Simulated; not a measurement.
## By hand: formation energy of the neutral O_N in AlN (wurtzite, P6₃mc)

We look at the formation energy of the neutral O_N in AlN (wurtzite, P6₃mc). Reaction: 96 AlN (wurtzite) + 1/2 O2 (gas) → cell A + 1/2 N2 (gas).

A: a supercell of 192 sites of AlN (wurtzite, P6₃mc) with O on a N site (4 Al at 1.97–1.99 Å); an odd number of electrons; spin state with PBE: no moments.

The program with PAW potentials; structures come from PBE relaxations, nuclei static, no net charge. The program runs with its PAW set soft_1. Other levels take these structures. The lattices are those relaxed with PBE, so at other levels the solids can be strained, which adds to the spread. Larger cells are relaxed from a start prepared with the learned potential CHGNet, on a coarser mesh till forces fall under 0.03 eV/Å, which some starts already meet. A dispersion term (D3(BJ), or D4 for r2SCAN) was computed beside these levels and is taken off wherever the name lacks it. Space groups of crystals are read within 0.01 Å. Mesh and cell size may move defect energies by 0.1 eV or more. The value holds for the reservoirs listed; other chemical potentials shift it. The state moves with the level: A has a net moment of 0.3 μB with r2SCAN and 0.0 μB with PBE. One localised unpaired electron would give 1 μB; these smaller moments mean partly filled levels, so the energies aren't those of a localised spin-1/2 state.

Total energies of the cells in eV, at zero smearing width. They compare only within one column; the weights balance every element.

```
cell            atoms  weight        r2SCAN     r2SCAN+D4
--------------  -----  ------  ------------  ------------
A: AlN:O_N        192      +1  -89314.71368  -89336.39062
AlN (wurtzite)    192      −1  -89133.94661  -89155.65331
N2 (gas)            2    +1/2    -769.62317    -769.62547
O2 (gas)            2    −1/2   -1131.97288   -1131.97467
```

r2SCAN: (-89314.71368) − (-89133.94661) + 1/2 × (-769.62317) − 1/2 × (-1131.97288) = 0.408 eV.

r2SCAN+D4: (-89336.39062) − (-89155.65331) + 1/2 × (-769.62547) − 1/2 × (-1131.97467) = 0.437 eV.

What follows from the r2SCAN value: The value above is the N-rich limit, with N2 (gas) as reservoir. The host forms with -1.63 eV/atom at this level, so before it gives way to its other element Δμ(N) can go down to -1.63 × 2 = -3.26 eV (other compounds may narrow the range). The defect releases 1 N, so the N-poor limit is 0.41 + 1 × (-3.26) = -2.85 eV. Both limits keep O2 gas as the oxygen reservoir, under which AlN itself would turn into Al2O3. With oxygen held at equilibrium with Al2O3 instead, the formation energy is higher, so the negative value isn't one for AlN in equilibrium.
